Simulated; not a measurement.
Here is the system:

End structure of the (100) surface of silicon, 2x1 dimers with F on every atom (bottom of the slab: monofluoride dimers):

```yaml
crystal:
  lattice:
    - [7.73575, 0.00000, 0.00000]
    - [0.00000, 3.86787, 0.00000]
    - [0.00000, 0.00000, 29.00000]
  atoms:
    - { symbol: Si, position: [0.34134, 0.00000, 0.34394] }
    - { symbol: Si, position: [0.65980, 0.00000, 0.34382] }
    - { symbol: Si, position: [0.25000, 0.50000, 0.38470] }
    - { symbol: Si, position: [0.75000, 0.50000, 0.38470] }
    - { symbol: Si, position: [0.00000, 0.50000, 0.43185] }
    - { symbol: Si, position: [0.50000, 0.50000, 0.43185] }
    - { symbol: Si, position: [0.99601, 0.00000, 0.47897] }
    - { symbol: Si, position: [0.50355, 0.00000, 0.47920] }
    - { symbol: Si, position: [0.25000, 0.00000, 0.52367] }
    - { symbol: Si, position: [0.74937, 0.00000, 0.52859] }
    - { symbol: Si, position: [0.24828, 0.50000, 0.56974] }
    - { symbol: Si, position: [0.75075, 0.50000, 0.57683] }
    - { symbol: Si, position: [0.01013, 0.50000, 0.62104] }
    - { symbol: Si, position: [0.48914, 0.50000, 0.62029] }
    - { symbol: Si, position: [0.09311, 0.00000, 0.66248] }
    - { symbol: Si, position: [0.40757, 0.00000, 0.66200] }
    - { symbol: F, position: [0.27512, 0.00000, 0.29095] }
    - { symbol: F, position: [0.72387, 0.00000, 0.29063] }
    - { symbol: F, position: [0.02177, 0.00000, 0.71499] }
    - { symbol: F, position: [0.48144, 0.00000, 0.71426] }
```

Set-up: 20 atoms, 12.6 Å thick at the start with caps and adatoms (thin: gaps and levels are the slab's own); mesh 2x4x1; 0.025 eV smearing; dipole correction on; single point; on the structure that PBE left under its start's symmetry; no spin, no spin-orbit, no U.

Task: Estimate the highest filled level below the top vacuum level that HSE06, at the PBE geometry returns for this input.

Result: 7.08 eV

Task: What gap of the slab on its k-mesh does HSE06, at the PBE geometry give?

Result: 1.57 eV
